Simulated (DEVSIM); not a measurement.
Structure: TiN/Al2O3/p-Ge capacitor, at 400 K.

Layer 1 from the left is Al2O3, thickness (nm) 3.40. Layer 2 from the left is Ge, thickness (nm) 820, Na (cm⁻³) 5.2e17.

Metal gate on the left, work function 4.7 eV. Fixed charge at the semiconductor interface 1.5e12 cm⁻² (in units of +e); interface traps 7.6e10 cm⁻² eV⁻¹, uniform in energy, neutral level at 0.7 of the gap above the valence band.

Constants are typed, rounded textbook-type inputs, not results; the design itself was drawn at random and stands for no fabricated device. Values at 300 K; Nc and Nv go as T^1.5, mobilities as T to minus their exponent, the gap by Varshni's rule with the affinity fixed.

Al2O3: gap (eV) 6.8, affinity (eV) 1.35, permittivity 9. Ge: gap (eV) 0.664, affinity (eV) 4, permittivity 16, Nc (cm⁻³) 1.04e19, Nv (cm⁻³) 6e18, Varshni α (eV/K) 0.000477, Varshni β (K) 235.

Model (solved in DEVSIM): 1D Poisson equation in equilibrium, Boltzmann statistics, complete ionisation; no quantum confinement or tunnelling. Metal contacts follow the ideal Schottky-Mott rule: no Fermi-level pinning, no interface dipoles.

Problem. What does the simulation give for the threshold voltage (band bending 2φF), the minimum of the low-frequency capacitance?

Solution. threshold voltage (band bending 2φF) 0.61 V; minimum of the low-frequency capacitance 0.413 μF/cm².
